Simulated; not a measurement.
**A computed series for TaAs: alloy series**

Consider TaAs (space group I4_1md, No. 109; a = 3.442 Å, c = 11.712 Å).

The other end (x = 1) is TaBi (space group I4_1md, No. 109; a hypothetical phase, not in the database extracts checked): 22.82 Å³/atom, gap zero; this end may not be an ambient phase.

Bi replaces a fraction x of As; each row is one arrangement (x, atoms in the cell, starting space group or random), fully relaxed.

All numbers come from r2SCAN, spin-orbit coupling left out.

```csv
Bi fraction x,volume per atom (Å³/atom)
0,17.344
"0.25 (Pmm2, 8 atoms)",?
"0.5 (Imm2, 4 atoms)",20.106
"0.5 (Pc, 8 atoms)",20.149
"0.75 (Cm, 8 atoms)",21.492
1,22.817
```

Fit V(x) = (1 − x) V(0) + x V(1) − b x(1 − x) with the ends held (b = 0 is Vegard's rule) to the rows shown and predict the withheld row.

Least squares on the printed values gives b = -0.20 Å³/atom, against 18.712 Å³/atom from the straight line alone (largest residual 0.024 Å³/atom); this predicts 18.749 Å³/atom, and the run gives 18.713 Å³/atom, 0.036 lower.

Each cell is one ordered arrangement of few atoms, which overstates ordering effects compared with a random alloy. Spin-orbit coupling, missing from the scalar runs, can matter with Bi and Ta. Stability against distortions was not tested. All final runs are without spin polarisation. The zero or small gap of Ta4BiAs3, TaAs, Ta2BiAs and Ta4Bi3As can change with the level of theory.
